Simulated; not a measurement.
We consider wurtzite MgSe (model structure), described by HSE06 (plane waves, PAW).

Run with plane-wave cutoff 500 eV, 6×6×4 k mesh (along the axes of the cell as run), gaussian smearing 0.02 eV, scalar-relativistic PAW data made under PBE.

Cell (relaxed at this level):

```cif
data_Mg2Se2
_chemical_formula_sum 'Mg2 Se2'
_space_group_name_H-M_alt 'P63mc'
_space_group_IT_number 186
_space_group_name_Hall 'P 6c -2c'
_cell_length_a 4.22790
_cell_length_b 4.22790
_cell_length_c 6.81641
_cell_angle_alpha 90.000
_cell_angle_beta 90.000
_cell_angle_gamma 120.000
loop_
_atom_site_label
_atom_site_type_symbol
_atom_site_symmetry_multiplicity
_atom_site_Wyckoff_symbol
_atom_site_fract_x
_atom_site_fract_y
_atom_site_fract_z
_atom_site_occupancy
Mg1 Mg 2 b 0.66667 0.33333 0.49902 1
Se1 Se 2 b 0.33333 0.66667 0.37798 1
```

Task: What does this level give for the band gap?

Result: 
- band gap: 3.62 eV (on the SCF k mesh)

Note: the relaxation could raise the start's symmetry but not lower it, so the cell can be a saddle point.

Spin–orbit coupling is not included.

Static lattice: no zero-point or thermal effects.

Computing time: roughly 9 core-minutes.

A model structure was made by putting elements into a prototype or built by hand; it is no filed structure, need not be a known phase, and can be a saddle point held by its symmetry.
